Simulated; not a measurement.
Consider an 8-atom supercell of ZrN in the rock salt structure (space group Fm-3m, No. 225; a = 4.586 Å) at its relaxed geometry.

Method: r2SCAN (plane waves to 500 eV, PAW, no SOC), earlier PAW set.

One neutral defect a cell, atoms relaxed at fixed cell.

One change was made to it. Results:

```csv
quantity,base,after
pressure,0.0 GPa,7.3 GPa
largest displacement of a host atom from its site in the perfect cell,–,0.14 Å
```

Q: Which of these changes matches the shifts?
(A) Li interstitial (started 1.79 Å from the nearest host atom)
(B) H interstitial (started 1.99 Å from the nearest host atom)
(C) Zr interstitial (started 1.79 Å from the nearest host atom)

A: B, H interstitial (started 1.99 Å from the nearest host atom). For comparison, the pressure in the other runs: Li interstitial (started 1.79 Å from the nearest host atom) gives 19.0 GPa; Zr interstitial (started 1.79 Å from the nearest host atom) gives 82.2 GPa.

In so small a cell the defect repeats every few ångströms: this is an ordered compound, not a dilute defect. All final runs are without spin polarisation. An odd electron count without spin: Zr4HN4, ZrN and LiZr4N4.

The program is a code for electronic structure.
